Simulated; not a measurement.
## The (111)A surface of zinc-blende InP (in the relaxation like top atoms buckled by 0.4 Å), In-terminated, 2x2 with 3 NH2 on 4 top atoms (bottom of the slab: 3 H on 4 bottom sites)

The numbers are results of PBE (plane waves to 420 eV, PAW), not measurements.

Model: 44-atom slab, 15.3 Å thick at the start with caps and adatoms, 3x3x1 mesh, Fermi-Dirac 0.025 eV, dipole correction, 8 atoms held, the rest relaxed; no symmetry held; no spin, no spin-orbit, no U. It is one candidate, not shown to be the stable structure of the face.

```json
{
  "gap_of_the_slab_on_its_k_mesh": "0.91 eV",
  "highest_filled_level_below_the_top_vacuum_level": "5.26 eV",
  "energy_released_by_relaxation": "1.53 eV",
  "cost": "very roughly 80 core-minutes"
}
```
